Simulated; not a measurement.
This concerns the energy of the reaction as written. Reaction: cell B → cell A. The sign is products less reactants.

Cell A: a slab of MoSi2 (P6₂22) cut along (0001), 12 atoms, hexagonal cell of 4.61 Å (18.4 Å²), symmetry C222, 6.7 Å thick under 16 Å of vacuum, in-plane vectors held at the crystal's; planes from bottom to top: MoSi2 × 4; all atoms within 0.5 Å of the crystal's sites, so no reconstruction; the host is a cell from a database of computed structures that this text hasn't matched to a measured one; spin state with PBE: run without spin, k-point mesh 8×8×1.
```yaml
crystal:
  lattice:
    - [4.61310, 0.00000, 0.00000]
    - [-2.30655, 3.99506, 0.00000]
    - [0.00000, 0.00000, 22.56328]
  atoms:
    - { symbol: Mo, position: [0.00000, 0.00000, 0.36052] }
    - { symbol: Si, position: [0.31895, 0.65626, 0.35193] }
    - { symbol: Si, position: [0.68105, 0.34374, 0.35193] }
    - { symbol: Mo, position: [0.00000, 0.50000, 0.45298] }
    - { symbol: Si, position: [0.34149, 0.16215, 0.45064] }
    - { symbol: Si, position: [0.65851, 0.83785, 0.45064] }
    - { symbol: Mo, position: [0.50000, 0.50000, 0.54702] }
    - { symbol: Si, position: [0.82067, 0.16215, 0.54936] }
    - { symbol: Si, position: [0.17933, 0.83785, 0.54936] }
    - { symbol: Mo, position: [0.00000, 0.00000, 0.63948] }
    - { symbol: Si, position: [0.33731, 0.65626, 0.64807] }
    - { symbol: Si, position: [0.66269, 0.34374, 0.64807] }
```

Cell B: a slab of MoSi2 (I4/mmm) cut along (110), 12 atoms, hexagonal cell of 4.55 Å (17.9 Å²), symmetry Cmme, 6.8 Å thick under 16 Å of vacuum, in-plane vectors held at the crystal's; planes from bottom to top: MoSi2 × 4; all atoms within 0.5 Å of the crystal's sites, so no reconstruction; spin state with PBE: run without spin, k-point mesh 8×8×1.
```yaml
crystal:
  lattice:
    - [4.54671, 0.00000, 0.00000]
    - [-2.27578, 3.93896, 0.00000]
    - [0.00000, 0.00000, 22.81457]
  atoms:
    - { symbol: Mo, position: [0.00000, 0.00000, 0.35457] }
    - { symbol: Si, position: [0.32437, 0.66219, 0.35073] }
    - { symbol: Si, position: [0.67563, 0.33781, 0.35073] }
    - { symbol: Mo, position: [0.00000, 0.50000, 0.45090] }
    - { symbol: Si, position: [0.33011, 0.16505, 0.44932] }
    - { symbol: Si, position: [0.66989, 0.83495, 0.44932] }
    - { symbol: Mo, position: [0.00000, 0.00000, 0.54910] }
    - { symbol: Si, position: [0.33011, 0.66505, 0.55068] }
    - { symbol: Si, position: [0.66989, 0.33495, 0.55068] }
    - { symbol: Mo, position: [0.00000, 0.50000, 0.64543] }
    - { symbol: Si, position: [0.32437, 0.16219, 0.64927] }
    - { symbol: Si, position: [0.67563, 0.83781, 0.64927] }
```

Computed with an electronic-structure code (plane waves, PAW), the program's default PAW set, cutoff 420 eV. The structures are at rest with PBE, within the held lattices. Neutral cells; Fermi-Dirac smearing of at most 0.05 eV in the solids, energies taken to zero width. A dispersion term (D3(BJ), or D4 for r2SCAN) was computed beside these levels and is taken off wherever the name lacks it. Nuclei at rest; no vibrational terms. Cells are local rest points, mostly with their start's symmetry. No correction for cell size.

Task: What value does PBE give?

Result: 0.18 eV, for cell B → cell A.

The program is a quantum-chemistry and plane-wave code.
